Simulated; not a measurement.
S on the 1x1 (110) surface of bcc Ta, one in a 2x2 cell, energies for each (31.2 Å²). Energies are against ⅛ S8(g), without zero-point or thermal terms; each row is named by its start. Symmetry kept S from sliding sideways off that site as it relaxed, so a row need not be a true minimum.

These are PBE (plane waves to 420 eV, PAW) values and carry that method's errors.

Q: Which site binds most strongly?
A. bridge Ta-Ta (span 3.3 Å)
B. top Ta
C. bridge Ta-Ta (span 2.9 Å)

A: A, bridge Ta-Ta (span 3.3 Å). Adsorption energies: bridge Ta-Ta (span 3.3 Å) -3.42 eV; bridge Ta-Ta (span 2.9 Å) -2.68 eV; top Ta -1.47 eV.
